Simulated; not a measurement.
Response to strain in Cu3Au

The reference is Cu$_{3}$Au in the Cu3Au type structure (space group Pm-3m, No. 221; a = 3.735 Å; relaxed with 0.1 eV smearing).

Strains are applied to the cell and any free atomic positions relax.

Computed with DFT with r2SCAN, PAW potentials and a 500 eV plane-wave cutoff, without spin-orbit coupling.

Notes on the quantities. energy relative to the base: free energy F.

```csv
isotropic strain (%),energy relative to the base (meV/atom)
-2.72,49.0
0,0.0
0.71,?
0.98,5.4
2.41,30.9
```

Fit ΔE = Aε² + Bε³ (ε in %) to the rows shown and predict the withheld row.

Least squares on the printed values gives A = 5.93 and B = -0.25 meV/atom (largest residual 0.1 meV/atom); this predicts 2.9 meV/atom, and the run gives 2.9 meV/atom, in agreement.

No phonon test of stability was made. All final runs are without spin polarisation.
